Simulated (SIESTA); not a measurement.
Worked example: self-consistent single point of a (100) slab of ZrO2 (cut from a parent of space group no. 225; 6 atoms in the cell) in SIESTA.

Computed with GGA PBE, numerical atomic orbitals DZP, PseudoDojo PBE standard norm-conserving potentials (rewritten from UPF to PSML) run with SIESTA 5.4.2.

The change in words: lattice scaled in the plane by 0.98. Reference geometry:
```xyz
6
Lattice="3.5169 0.0000 0.0000 -3.5169 3.5169 0.0000 0.0000 0.0000 15.8176" Properties=species:S:1:pos:R:3 pbc="T T T"
O      0.0000     1.7584     6.0000
O      1.7584     0.0000     6.0000
O      1.7584     0.0000     8.5451
O      0.0000     1.7584     8.5451
Zr     0.0000     0.0000     9.8176
Zr    -1.7584     1.7584     7.2725
```

Reference input (self-consistent single point, DFT, GGA PBE, numerical atomic orbitals DZP, PseudoDojo PBE standard norm-conserving potentials (rewritten from UPF to PSML)): XC.functional = GGA; XC.authors = PBE; potentials = PseudoDojo PBE standard; PAO.BasisSize = DZP; PAO.EnergyShift = 0.01 Ry; MeshCutoff = 350 Ry; kgrid.MonkhorstPack = 11 11 1; OccupationFunction = FD; ElectronicTemperature = 580.23 K; MaxSCFIterations = 150; SCF.Mixer.Method = Broyden; SCF.Mixer.Weight = 0.2. This run's input differs from it in these lines:

```diff
@@ -12,4 +12,4 @@
 %block LatticeVectors
-     3.516856000    0.000000000    0.000000000
-    -3.516856000    3.516856000    0.000000000
+     3.446519000    0.000000000    0.000000000
+    -3.446519000    3.446519000    0.000000000
      0.000000000    0.000000000   15.817600000
```

Output (repeated stretches shortened):

```
        iscf     Eharris(eV)        E_KS(eV)     FreeEng(eV)     dDmax    Ef(eV) dHmax(eV)
   scf:    1    -4300.075395    -4472.240797    -4472.240797  1.848005 -5.590213 48.722329
   scf:    2     1764.043742    -2668.146801    -2668.151101  2.919997 -3.563163224.089539
   scf:    3    -4049.299635    -4523.002515    -4523.026852  2.816264 -4.878822 28.457873
   scf:    4    -4519.140970    -4549.249407    -4549.261511  0.695729 -4.915166 13.392481
   scf:    5    -4535.908787    -4543.187030    -4543.203762  0.091889 -4.359857 20.133979
   [... 19 lines left out ...]
   scf:   25    -4553.925831    -4553.925815    -4553.970381  0.000105 -5.826886  0.002901
   scf:   26    -4553.925794    -4553.925805    -4553.970381  0.000063 -5.826937  0.001480
   scf:   27    -4553.925815    -4553.925810    -4553.970381  0.000031 -5.826891  0.000500
   scf:   28    -4553.925806    -4553.925808    -4553.970381  0.000010 -5.826887  0.000300
SCF Convergence by DM+H criterion
max |DM_out - DM_in|         :     0.0000096454
max |H_out - H_in|      (eV) :     0.0002997454
SCF cycle converged after 28 iterations

Using DM_out to compute the final energy and forces

siesta: E_KS(eV) =            -4553.9258

siesta: E_KS - E_eggbox =     -4553.9258

siesta: Atomic forces (eV/Ang):
     1   -0.000000   -0.000000    0.729699
     2    0.000000   -0.000000    0.730793
     3   -0.000000    0.000000    3.344622
     4   -0.000000   -0.000000    3.347828
     5    0.000000    0.000000   -2.426064
     6   -0.000000   -0.000000   -5.713864
   Tot   -0.000000   -0.000000    0.013014
   Max    5.713864
   Res    1.855847    sqrt( Sum f_i^2 / 3N )
   Max    5.713864    constrained

   [... lines left out ...]
siesta: FreeEng =     -4553.970381
   [... lines left out ...]

siesta: Cell volume =        187.889254 Ang**3

siesta: Pressure (static):
siesta:                Solid            Molecule  Units
siesta:           0.00020120          0.00019197  Ry/Bohr**3
siesta:           0.01847377          0.01762548  eV/Ang**3
siesta:          29.59824890         28.23913788  kBar

siesta: Electric dipole (a.u.)  =    0.000000    0.000000    1.014830
siesta: Electric dipole (Debye) =    0.000000    0.000000    2.579439
```

The run converged in 28 iterations. Against the reference run the free energy rises by 18.2 meV/atom and the largest force goes from 5.748 to 5.714 eV/Å.

The starting cell comes from a database of computed structures (which also holds hypothetical and non-ambient phases and stackings), without a prior relaxation at this level. The slab is cut from that crystal, and its faces are unrelaxed. It is polar: one face ends in an O layer and the other in a Zr layer, and no dipole correction was set, so its missing gap and its forces don't stand for bulk ZrO2 or for a nonpolar surface. Its lattice was rescaled in the plane by a random factor within 2.5 % of one. For this run, on top of that: lattice scaled in the plane by 0.98. Spin polarisation is off, though cut faces can carry moments; the slab shows no gap. Values carry the incompleteness of an atom-centred basis. Forces in this geometry exceed 1 eV/Å.

Cost on one core of a shared machine: roughly 80 s.
